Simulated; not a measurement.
Response to strain in TlBr

The reference is TlBr in the CsCl type structure (space group Pm-3m, No. 221; a = 4.0532 Å). Axes: x, y, z lie along the cube axes.

Strains are applied to the cell and any free atomic positions relax; under biaxial strain the out-of-plane vector relaxes too.

All numbers come from PBE (PAW, no spin-orbit coupling).

Candidates:
(a) biaxial strain +1.67 %, plane normal [111], relaxed out of plane
(b) biaxial strain −1.25 %, plane normal [111], relaxed out of plane
(c) biaxial strain −0.42 %, plane normal [111], relaxed out of plane

Notes on the quantities. energy relative to the base: free energy F.

### Question
Order them by energy relative to the base, highest first.

### Answer
(a) biaxial strain +1.67 %, plane normal [111], relaxed out of plane (+1.4 meV/atom), (b) biaxial strain −1.25 %, plane normal [111], relaxed out of plane (+0.7 meV/atom), (c) biaxial strain −0.42 %, plane normal [111], relaxed out of plane (+0.1 meV/atom)

Stability against distortions was not tested.
